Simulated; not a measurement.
La5Si3 (space group P6_3/mcm, No. 193; a cell from a computed database, its experimental status unchecked)

La$_{5}$Si$_{3}$ is taken in the hexagonal space group P6₃/mcm (No. 193), Pearson symbol hP16. Cell: a = b = 8.877 Å, c = 6.682 Å, α = β = 90.00°, γ = 120.00°. La1 on 4d is surrounded by 6 Si at 3.212 Å (octahedral). La2 on 6g is surrounded by 3 Si at 3.044–3.148 Å and 2 Si at 3.546 Å. Si on 6g sees 7 La at 3.044–3.212 Å and 2 La at 3.546 Å. (Neighbours: up to the widest gap in distance over summed covalent radii, below 1.35, at either atom; cation-cation and far metal-metal contacts left out.)

All numbers come from DFT with PBEsol, PAW potentials and a 420 eV plane-wave cutoff, no SOC. k-mesh 5×5×6 (Γ-centred); smearing 0.05 eV (Fermi–Dirac).

```json
{
 "volume_per_atom": "28.50 Å³",
 "density": "5.67 g/cm³",
 "band_gap": "zero",
 "total_energy": "-4084.407 eV/atom (σ→0; compares only within this code and set-up)"
}
```

Whether these cells are dynamically stable was not tested. The final runs are not spin-polarised. La5Si3 is a clear metal here: its bands overlap by 0.23 eV, and the density of states at the Fermi level is about 1.5 states/eV/atom.
